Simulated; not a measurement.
Input:

End structure of a constructed model of the (0001) surface of hcp Ru, p(2x2) surface alloy, Ga on one Ru site of the top plane (bottom of the slab: a bare face, its two planes held):

```xyz
24
Lattice="5.4428 0.0000 0.0000 -2.7214 4.7136 0.0000 0.0000 0.0000 27.0000" Properties=species:S:1:pos:R:3 pbc="T T T"
Ru     1.3607     0.7856     8.1517
Ru     0.0000     3.1424     8.1517
Ru     4.0821     0.7856     8.1517
Ru     2.7214     3.1424     8.1517
Ru     0.0000     1.5712    10.2982
Ru    -1.3607     3.9280    10.2982
Ru     2.7214     1.5712    10.2982
Ru     1.3607     3.9280    10.2982
Ru     1.3574     0.7875    12.4270
Ru     0.0000     3.1386    12.4270
Ru     4.0854     0.7875    12.4270
Ru     2.7214     3.1424    12.4654
Ru     0.0000     1.5712    14.5957
Ru    -1.3579     3.9296    14.5957
Ru     2.7214     1.5679    14.5957
Ru     1.3579     3.9296    14.5957
Ru     1.3427     0.7960    16.7258
Ru     0.0000     3.1216    16.7258
Ru     4.1001     0.7960    16.7258
Ru     2.7214     3.1424    16.7606
Ga     0.0000     1.5712    19.0921
Ru    -1.3508     3.9337    18.8104
Ru     2.7214     1.5598    18.8104
Ru     1.3508     3.9337    18.8104
```

Set-up: 24 atoms, 10.7 Å thick at the start; mesh 8x8x1; 0.1 eV smearing; dipole correction on; 8 atoms held, the rest relaxed; symmetry of the start imposed; no spin, no spin-orbit, no U. It is one candidate, not shown to be the stable structure of the face.

What is the computed work function of the top face (unnamed code with PBE)?

4.77 eV
